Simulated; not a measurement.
Start from LuPd₃ in the Cu3Au type structure (space group Pm-3m, No. 221; a = 4.0496 Å).

Level of theory: r2SCAN (PAW; 500 eV plane waves; no spin-orbit coupling).

For the base:

```
Quantity              Result
-------------------  -------
Lattice parameter a  4.050 Å
```

The change: a negative pressure, −1 GPa.

Q: What happens to the lattice parameter a?

A: The lattice parameter a rises by 0.009 Å to 4.059 Å.

Load acts through the strain it causes; cell and atoms are relaxed under it. Whether these cells are dynamically stable was not tested. All final runs are without spin polarisation.
